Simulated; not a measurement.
Worked example: self-consistent single point of ZrS₂ (P3m1, 3 atoms in the cell) in the unnamed code.

Method of the run: PBE, PAW files (plane waves; the unnamed code).

The change in words: 1 x 1 x 1 supercell, one Zr atom moved by 0.02 angstrom along z. Reference geometry:
```xyz
3
Lattice="1.8355 -3.1792 0.0000 1.8355 3.1792 0.0000 0.0000 0.0000 5.8375" Properties=species:S:1:pos:R:3 pbc="T T T"
Zr     0.0000     0.0000     0.0000
S      1.8355     1.0597     1.4594
S      1.8355    -1.0597     4.3781
```

Reference input (self-consistent single point, DFT, PBE, plane waves, PAW files): basis.ecutwfc = 30.9 Ry; kpoints.mp_grid.grid = 8 8 4; hamiltonian.xc = pbe; hamiltonian.pseudopotentials = {kind: paw} (the program's default PAW files); scf.occupations.method = fermi_dirac; scf.occupations.width = 0.0015 Ry. This run's input differs from it in these lines:

```diff
@@ -6,3 +6,3 @@
   atoms:
-    - { symbol: Zr, position: [0.000000, 0.000000, 0.000000] }
+    - { symbol: Zr, position: [0.000000, 0.000000, 0.003426] }
     - { symbol: S, position: [0.333333, 0.666667, 0.250000] }
```

Output (repeated stretches shortened):

```
SCF iter   1: F=—  HF=-5993.720542 eV  |F-HF|=—  |Δ(HF+E_count)|=         —  Δρ=4.74e-2  dr2=5.12e0  ethr=3.10e-3  ⟨swp⟩=6.3  Hψ=3434  notcnv=0
all-band conjugate gradients solve this SCF's bands
preconditioner: auto → Resta (q_TF=auto, 2.293 Å⁻¹)
SCF iter   2: F=—  HF=-5992.857573 eV  |F-HF|=—  |Δ(HF+E_count)|=   8.63e-1  Δρ=2.24e-2  dr2=1.15e0  ethr=3.10e-3  ⟨swp⟩=3.0  Hψ=1160  notcnv=0
   [... lines left out ...]
SCF iter   5: F=—  HF=-5992.633202 eV  |F-HF|=—  |Δ(HF+E_count)|=   7.95e-4  Δρ=4.16e-4  dr2=1.74e-4  ethr=9.36e-6  ⟨swp⟩=2.0  Hψ=942  notcnv=0
SCF iter   6: F=—  HF=-5992.633494 eV  |F-HF|=—  |Δ(HF+E_count)|=   2.91e-4  Δρ=1.01e-4  dr2=9.28e-6  ethr=7.24e-7  ⟨swp⟩=2.0  Hψ=856  notcnv=0
SCF iter   7: F=—  HF=-5992.633567 eV  |F-HF|=—  |Δ(HF+E_count)|=   7.30e-5  Δρ=2.30e-5  dr2=5.29e-7  ethr=3.87e-8  ⟨swp⟩=2.0  Hψ=831  notcnv=0
SCF iter   8: F=-5992.633568 eV  HF=-5992.633568 eV  |F-HF|=2.83e-8  |Δ(HF+E_count)|=   9.02e-7  Δρ=4.75e-6  dr2=1.85e-8  ethr=4.17e-10  ⟨swp⟩=8.2  Hψ=3073  notcnv=0
SCF 1 converged in 8 iterations: F = -5992.633568 eV  dr2 = 1.85e-8
Free energy (F): -5992.633568 eV
Internal energy: -5992.633568 eV  (E = F + TS)
E sigma→0 (E₀):  -5992.633568 eV
Fermi energy:    7.563883 eV
--- Forces (eV/Å), atoms counted from 1 ---
  atom   1  Zr    -0.00000000    -0.00000000    -0.27523980
  atom   2  S      0.00000000    -0.00000000    -0.00764214
  atom   3  S      0.00000000     0.00000000     0.28288556
--- Stress (GPa, compression-positive) ---
        0.479875       0.000000      -0.000000
        0.000000       0.479875       0.000000
        0.000000       0.000000       1.019486
  P = ⅓ Tr σ = 0.6597 GPa (6.597 kbar)
  The stress holds the Pulay correction. Without it, at fixed plane waves, as pw.x and ABINIT print it: P = 0.6506 GPa
```

The run converged in 8 iterations. Against the reference run the free energy hardly moves (within 1 meV/atom), the pressure hardly changes (0.65 to 0.66 GPa), the largest force goes from 0.146 to 0.283 eV/Å and the gap on the mesh moves little (0.806 to 0.809 eV).

The starting cell has typed, rounded lattice constants, without a prior relaxation at this level. Its lattice was rescaled by up to half a per cent. For this run, on top of that: 1 x 1 x 1 supercell, one Zr atom moved by 0.02 angstrom along z. The unnamed code's pressure includes its estimate of the finite-basis (Pulay) stress.

Keys are those of the unnamed code.
